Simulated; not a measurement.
Zn interstitial (zinc-blende InP host)

Computed with PBE, PAW (plane waves to 420 eV). Cell: 64 sites, 2×2×2; final energies on a 2×2×2 shifted mesh. Site at the start: void with 4P nearest. Energies of charged states are corrected for periodic images (point charge plus alignment at distant sites). Dielectric constants: PBE linear response of the host. Host gap at this level: 0.44 eV. Finite-size and sampling errors can reach tenths of an eV here. Levels are measured in PBE's own, too narrow, gap. Spin–orbit coupling is left out, which matters for these heavy elements. Each state is the lowest found from its start.

Formation energies E_f are given with the Fermi level at the valence-band maximum. Chemical conditions: P-rich (Δμ(Zn) = -0.83 eV, bounded by ZnP2 (P4_32_12); only phases computed here count, gases as isolated molecules at 0 K). Reference phases: Zn: hcp Zn.

The name describes the start; the neighbours show where the atoms ended.

Charges from +2 to 0 were run; one beyond them could lie lower near a band edge.

```
charge         moment (μB)  largest move off a lattice site (Å)  neighbours of the last Zn atom of the defect at the end (Å)  image correction with alignment (eV)  E_f, P-rich (eV)
------  ------------------  -----------------------------------  -----------------------------------------------------------  ------------------------------------  ----------------
+2      not spin-polarised                                 0.14                               P 2.52, P 2.52, P 2.52, P 2.52                                  0.64              1.19
+1†                    1.0                                 0.11                               P 2.54, P 2.54, P 2.55, P 2.55                                  0.24                 –
0†      not spin-polarised                                 0.09                               P 2.56, P 2.56, P 2.56, P 2.56                                  0.00                 –
```

† Not settled in this cell, so no level or formation energy is given: charge +1: carriers not clearly localised, level within 0.1 eV of a band edge or past it; charge 0: carriers not clearly localised, level within 0.1 eV of a band edge or past it.
